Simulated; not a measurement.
Several settings converged on F₂ (C2/c, 4 atoms in the cell)

```
F2
1.0
    2.56910    -1.59194     0.00000
    2.56910     1.59194     0.00000
   -0.56492     0.00000     6.63070
F
4
Direct
  0.59583   0.91533   0.59796
  0.40417   0.08467   0.40204
  0.08467   0.40417   0.90204
  0.91533   0.59583   0.09796
```

Base method: LDA (PW92), default PAW files made with PBE (plane waves).

Base settings: basis.ecutwfc = 420 eV; kpoints.mp_grid.grid = 9 9 4; hamiltonian.xc = lda; hamiltonian.pseudopotentials = {kind: paw} (the program's default PAW files); scf.occupations.method = fermi_dirac; scf.occupations.width = 0.01 eV.

Core times come from one kind of shared machine, to one figure; runs under 30 s give none.

**Zone-centre phonons against the cutoff**

In this ladder: scf.occupations.method = fixed; scf.occupations.width = default; phonons.method = dfpt; phonons.dielectric = true; phonons.rigid_motions = translations.

The mesh stays at the base's, so the ladder's end is converged at best in this setting alone.

Frequencies are those of the unrelaxed cell, without the LO-TO term of polar crystals. Negative values stand for imaginary frequencies. Forces of up to 0.87 eV/Å remain on the atoms in the base run, so these are not the frequencies of a relaxed crystal.

Only quantities that move along the ladder and can be compared are tabulated.

ε∞ and Born charges come from denser meshes that the program picks itself.

| basis.ecutwfc | highest zone-centre frequency (cm⁻¹) | lowest optical frequency (cm⁻¹) | mean ε∞ | core time / last (rough) |
|---|---|---|---|---|
| 210 eV | 429.9 | -32.2 | 2.077 | 0.9 |
| 250 eV | 970.2 | -26.4 | 2.124 | 1.0 |
| 295 eV | 971.8 | -60.1 | 2.141 | 0.8 |
| 420 eV | 919.5 | 15.4 | 2.151 | 0.7 |
| 630 eV | 920.2 | 19.1 | 2.150 | 1 |

Coarsest basis.ecutwfc that holds the mean ε∞ within 0.05 of the last step, with all finer ones: 250 eV; the step before is off by 0.074.

Coarsest basis.ecutwfc that holds the highest zone-centre frequency within 2 cm⁻¹ of the last step, with all finer ones: 420 eV; the step before is off by 52 cm⁻¹.

Coarsest basis.ecutwfc that holds the lowest optical frequency within 10 cm⁻¹ of the last step, with all finer ones: 420 eV; the step before is off by 79 cm⁻¹.

Two neighbours can agree and both be off: 250 eV and 295 eV differ by 1.6 cm⁻¹ in the highest zone-centre frequency, yet both lie far above the last step's 920.2 cm⁻¹.

**The force threshold of a relaxation**

On F₂ (P1, 4 atoms in the cell): one atom moved by 0.15 angstrom.

In this ladder: relax = atoms.

The mesh stays at the base's, so the ladder's end is converged at best in this setting alone.

Only quantities that move along the ladder and can be compared are tabulated.

| relax.f_tol | largest force left (eV/Å) | relaxation steps | core time / last (rough) |
|---|---|---|---|
| 0.2 eV/Å | 0.0072 | 5 | 0.5 |
| 0.05 eV/Å | 0.0168 | 5 | 0.5 |
| 0.02 eV/Å | 0.0004 | 7 | 0.6 |
| 0.005 eV/Å | 0.0020 | 8 | 0.7 |
| 0.001 eV/Å | 0.0002 | 11 | 1 |

The threshold only caps the force left, which depends on where the last step lands. A tighter threshold can thus leave a larger force: 0.0168 eV/Å at 0.05 eV/Å, against 0.0072 eV/Å at 0.2 eV/Å.

**The dielectric constant against the mesh**

In this ladder: scf.occupations.method = fixed; scf.occupations.width = default; dielectric = true; dielectric.field_mesh = kpoints.

Only quantities that move along the ladder and can be compared are tabulated.

| kpoints.mp_grid.grid | mean ε∞ |
|---|---|
| 3 3 2 | 2.132 |
| 5 5 2 | 2.143 |
| 8 8 3 | 2.151 |
| 14 14 6 | 2.152 |

Coarsest kpoints.mp_grid.grid that holds the mean ε∞ within 0.01 of the last step, with all finer ones: 5 5 2; the step before is off by 0.019.

On the base run: the starting cell comes from a database of computed structures (which also holds hypothetical and non-ambient phases and stackings), without a prior relaxation at this level. Its lattice was rescaled by up to half a per cent. In the base run, with a pressure of about -4 GPa the cell is away from its equilibrium volume at this level.

Keys are those of the program.
